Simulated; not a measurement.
Start from InP in the zinc blende structure (space group F-43m, No. 216; a = 5.878 Å). Axes: x, y, z lie along the cube axes.

Structures relaxed with DFT with PBEsol, PAW potentials and a 420 eV plane-wave cutoff, no spin-orbit coupling.

Base:

Simulated powder pattern, Cu Kα1, λ = 1.54056 Å (kinematic, ideal powder, no thermal factors, no anomalous dispersion; the 14 strongest lines at most, above 2 %, up to 2θ = 90°):

```json
[
 {"2θ (°)": "26.24", "I/Imax (%)": "100", "hkl": "(111)"},
 {"2θ (°)": "30.39", "I/Imax (%)": "26", "hkl": "(200)"},
 {"2θ (°)": "43.51", "I/Imax (%)": "56", "hkl": "(220)"},
 {"2θ (°)": "51.52", "I/Imax (%)": "45", "hkl": "(311)"},
 {"2θ (°)": "53.99", "I/Imax (%)": "6.8", "hkl": "(222)"},
 {"2θ (°)": "63.22", "I/Imax (%)": "8.8", "hkl": "(400)"},
 {"2θ (°)": "69.66", "I/Imax (%)": "18", "hkl": "(331)"},
 {"2θ (°)": "71.75", "I/Imax (%)": "8.4", "hkl": "(420)"},
 {"2θ (°)": "79.87", "I/Imax (%)": "18", "hkl": "(422)"},
 {"2θ (°)": "85.82", "I/Imax (%)": "14", "hkl": "(333)"}
]
```

After one change:

Simulated powder pattern, Cu Kα1, λ = 1.54056 Å (kinematic, ideal powder, no thermal factors, no anomalous dispersion; the 14 strongest lines at most, above 2 %, up to 2θ = 90°):

```json
[
 {"2θ (°)": "26.37", "I/Imax (%)": "100"},
 {"2θ (°)": "29.88", "I/Imax (%)": "9.0"},
 {"2θ (°)": "30.86", "I/Imax (%)": "17"},
 {"2θ (°)": "43.49", "I/Imax (%)": "38"},
 {"2θ (°)": "44.21", "I/Imax (%)": "18"},
 {"2θ (°)": "50.94", "I/Imax (%)": "16"},
 {"2θ (°)": "52.21", "I/Imax (%)": "29"},
 {"2θ (°)": "54.27", "I/Imax (%)": "6.8"},
 {"2θ (°)": "64.30", "I/Imax (%)": "5.6"},
 {"2θ (°)": "69.70", "I/Imax (%)": "12"},
 {"2θ (°)": "70.75", "I/Imax (%)": "5.7"},
 {"2θ (°)": "79.33", "I/Imax (%)": "6.1"},
 {"2θ (°)": "80.84", "I/Imax (%)": "12"},
 {"2θ (°)": "87.33", "I/Imax (%)": "6.6"}
]
```

Q: Which change produced these results?
A. biaxial strain −1.50 %, plane normal [001], relaxed out of plane
B. biaxial strain +0.50 %, plane normal [001], relaxed out of plane
C. biaxial strain −1.00 %, plane normal [001], relaxed out of plane
D. biaxial strain −0.50 %, plane normal [001], relaxed out of plane

A: A, biaxial strain −1.50 %, plane normal [001], relaxed out of plane. Its volume per atom is 25.04 Å³ against 25.39 Å³, and its space group is I-4m2 (No. 119).

No phonon test of stability was made.
